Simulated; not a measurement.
# Unnamed-code run on WC (P-6m2, 2 atoms in the cell): self-consistent single point

Level of theory: LDA (PW92), PAW files made with PBE (plane waves; the unnamed code).

Input:

Unnamed-code input:
```yaml
crystal:
  lattice:
    - [1.462275, -2.532735, 0.000000]
    - [1.462275, 2.532735, 0.000000]
    - [0.000000, 0.000000, 2.854200]
  atoms:
    - { symbol: W, position: [0.000000, 0.000000, 0.000000] }
    - { symbol: C, position: [0.333333, 0.666667, 0.500000] }
basis:
  ecutwfc: 30.9 Ry
kpoints:
  mp_grid: { grid: [13, 13, 12] }
hamiltonian:
  xc: lda
  pseudopotentials: { paw: { folder: ./paw }, kind: paw }
scf:
  occupations: { method: gaussian, width: 0.0073 Ry }
output:
  forces: true
  eigenvalues: true
  stress: true
```

Output, abridged:

```
WARN the atoms were moved onto the symmetric positions of the space group found under crystal.symmetry.tolerance 1.0e-5 (fractional …
WARN dft: RAYON_NUM_THREADS=1 ignored (pool sized by the plan → 1); use --threads N
Pseudopotentials: kind: paw
Pseudopotential: W, paw, valence charge 14
Pseudopotential: C, paw, valence charge 4
Crystal: 2 atoms, lattice volume = 21.141 Å³
Basis set: ecut = 420.4159175005146 eV, 405 PW (Γ)
Bands: 13, of which v1, the nominal top of the filled ones, is band 9 counted from 1 (8 counted from 0)
Symmetry: 12 space group operations
Space group: P-6m2 (ITA 187), of the structure as read, at distance tolerance 2.8e-5 Å
k-points: 147 of 2028 (time reversal used)
PAW frozen core: W, regenerated for the run's functional, and the local potential with it
PAW frozen core: C, regenerated for the run's functional, and the local potential with it
Initial density: superposition of atomic densities (chi_scale 0.1, normalization cell, long waves kept (reshape's long-wave potential 0.00 eV rms))
Initial wavefunctions: pseudopotential atomic-orbital guess
Eigensolver: davidson
Functional: x = slater, c = lda
SCF iter   1: F=—  HF=-10375.356440 eV  |F-HF|=—  |Δ(HF+E_count)|=         —  Δρ=1.30e-1  dr2=4.87e0  ethr=3.10e-3  ⟨swp⟩=5.0  Hψ=9152  notcnv=0
all-band conjugate gradients solve this SCF's bands
preconditioner: auto → none
SCF iter   2: F=—  HF=-10374.758506 eV  |F-HF|=—  |Δ(HF+E_count)|=   5.98e-1  Δρ=9.12e-2  dr2=2.48e0  ethr=3.10e-3  ⟨swp⟩=2.0  Hψ=3668  notcnv=0
SCF iter   3: F=—  HF=-10374.135183 eV  |F-HF|=—  |Δ(HF+E_count)|=   6.23e-1  Δρ=7.69e-3  dr2=1.24e-2  ethr=3.10e-3  ⟨swp⟩=2.2  Hψ=3284  notcnv=0
SCF iter   4: F=—  HF=-10374.134030 eV  |F-HF|=—  |Δ(HF+E_count)|=   1.15e-3  Δρ=1.03e-3  dr2=9.95e-5  ethr=6.88e-5  ⟨swp⟩=1.0  Hψ=3071  notcnv=0
SCF iter   5: F=—  HF=-10374.134091 eV  |F-HF|=—  |Δ(HF+E_count)|=   6.09e-5  Δρ=1.48e-4  dr2=2.11e-6  ethr=5.53e-7  ⟨swp⟩=2.2  Hψ=2968  notcnv=0
SCF iter   6: F=-10374.134091 eV  HF=-10374.134091 eV  |F-HF|=1.71e-8  |Δ(HF+E_count)|=   3.03e-7  Δρ=1.82e-5  dr2=3.74e-8  ethr=5.56e-10  ⟨swp⟩=6.8  Hψ=9553  notcnv=0
SCF 1 converged in 6 iterations: F = -10374.134091 eV  dr2 = 3.74e-8
SCF converged after 6 iterations
Free energy (F): -10374.134091 eV
Harris-Foulkes:  -10374.134091 eV  (|F-HF|=1.71e-8)
Internal energy: -10374.132208 eV  (E = F + TS)
E sigma→0 (E₀):  -10374.133150 eV
Entropy (-TS):   -0.001883 eV (-0.942 meV/atom)
Fermi energy:    19.679576 eV
--- Per-component energies (eV) ---
  E_band       = -73.615236
  E_kinetic    = 508.008529
  E_local      = -622.890816  (includes V_loc(G=0)·N_el)
  E_nonlocal   = 3.805869
  E_hartree    = 251.323212
  E_xc         = -313.185641
  E_vxc        = -290.071605  (∫ρ·V_xc dr)
  E_paw        = -8416.363226  (= ΣΔE_a)
  E_vpaw       = -175.113342  (= ΣTr[D̂ρ^β])
  E_aug_tail   = 0.000166  (compensation charges beyond the density's cutoff)
  E_ewald      = -1785.176384
  E_core_change = 0.346082  (= ΣΔE_core)
  E_smearing   = -0.001883  (= −TS)
  E_closure    = 0.000000  (closes the sum)
  Σ components = -10374.134091   (vs F -10374.134091, Δ=0.00e0)
--- Forces (eV/Å), atoms counted from 1 ---
  atom   1  W      0.00000000    -0.00000000     0.00000000
  atom   2  C     -0.00000000    -0.00000000     0.00000000
  max |Σ_I F_I| component: 5.18e-16 eV/Å
--- Stress (GPa, compression-positive) ---
      -15.421497       0.000000       0.000000
        0.000000     -15.421497       0.000000
        0.000000       0.000000     -19.068930
  P = ⅓ Tr σ = -16.6373 GPa (-166.373 kbar)
  The stress holds the Pulay correction. Without it, at fixed plane waves, as pw.x and ABINIT print it: P = -16.8701 GPa
--- Band table (eV; the first three rows and the last of 147) ---
  k-point 0: bands = ["-54.2860", "-18.2650", "-18.1656", "-18.1656", "5.5089", "15.4634", "16.4096", "16.4096", "19.7757", "22.7708", "22.7709", "25.1593", "25.1593"]
  k-point 1: bands = ["-54.2835", "-18.3142", "-18.1614", "-18.1614", "5.6755", "15.3771", "16.4851", "16.4851", "19.7539", "22.2240", "22.2240", "25.4732", "25.4732"]
  k-point 2: bands = ["-54.2766", "-18.4469", "-18.1498", "-18.1498", "6.1555", "14.9888", "16.7011", "16.7011", "19.9271", "21.2159", "21.2159", "25.7326", "25.7326"]
  k-point 146: bands = ["-54.1895", "-18.7869", "-18.6642", "-18.5461", "8.9927", "12.7098", "14.3416", "18.0587", "18.9864", "24.0301", "25.8674", "26.7791", "28.6314"]
```

The run converged in 6 iterations.

The starting cell has typed, rounded lattice constants, without a prior relaxation at this level. Its lattice was rescaled by up to half a per cent. Spin-orbit coupling is off. Spin polarisation is off. With a pressure of about -17 GPa the cell is away from its equilibrium volume at this level. The unnamed code's pressure includes its estimate of the finite-basis (Pulay) stress.
